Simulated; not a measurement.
A structure of GaN-ML on MoSe2 (MoSe2 trigonal-prismatic (1H); GaN-ML a predicted or substrate-bound sheet, here free; layers strained to one cell) off equilibrium:

```xyz
5
Lattice="3.2823 0.0000 0.0000 -1.6411 2.8425 0.0000 0.0000 0.0000 24.6900" Properties=species:S:1:pos:R:3 pbc="T T T"
Se     1.6411     0.9475     9.0000
Mo     0.0000     1.8950    10.6700
Se     1.6411     0.9475    12.3400
Ga     0.0000     0.0000    15.6900
N      1.6411     0.9475    15.6900
```

Computed with PBE+D3(BJ) (plane waves to 420 eV, PAW). Scalar-relativistic, without spin–orbit coupling; the runs are not spin-polarised. Its k-point mesh 12×12×1, Fermi–Dirac width 0.01 eV. A dipole correction is on.

Problem. What forces act on the atoms (eV/Å, in the order given)?

Solution. 
```tsv
atom	Fx	Fy	Fz
Se1	0.000	0.000	-0.076
Mo2	0.000	0.000	-0.041
Se3	0.000	0.000	-0.024
Ga4	0.000	0.000	0.005
N5	0.000	0.000	0.137
```
